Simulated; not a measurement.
AgI, pressure series

Consider AgI in the rock salt structure (space group Fm-3m, No. 225; a model cell, its experimental status unchecked).

Space group Fm-3m (No. 225); a = 6.1581 Å, b = 6.1581 Å, c = 6.1581 Å, α = 90.00°, β = 90.00°, γ = 90.00°

```
atom  site  symmetry       x       y       z
----  ----  --------  ------  ------  ------
I       4a      m-3m  0.0000  0.0000  0.0000
Ag      4b      m-3m  0.5000  0.5000  0.5000
```
(The calculation used a cell of 2 atoms; values per cell refer to that cell.)

Cell and atoms are relaxed at each pressure.

Method: PBE, PAW, cutoff 420 eV, spin-orbit coupling left out.

```tsv
P (GPa)	V (Å³/atom)
-2.01	31.313
-1.00	30.123
0.90	28.490
2.09	27.705
4.50	26.435
9.00	24.734
```

Task: Fit a third-order Birch–Murnaghan equation of state.

Result: Least squares on P(V) = (3B₀/2)[(V₀/V)^(7/3) − (V₀/V)^(5/3)]·[1 + (3/4)(B₀′ − 4)((V₀/V)^(2/3) − 1)] gives V₀ = 29.19 Å³/atom, B₀ = 35 GPa and B₀′ = 5.4.

Between the base and pressure 2.1 GPa the gap moves from 0.72 eV to 0.58 eV, a mean slope of -67 meV/GPa.

With I present, leaving out spin-orbit coupling can change the band edges. Load acts through the strain it causes; cell and atoms are relaxed under it. Stability against distortions was not tested. No other phases were tried under pressure. This is not the structure that AgI has at room temperature and ambient pressure.
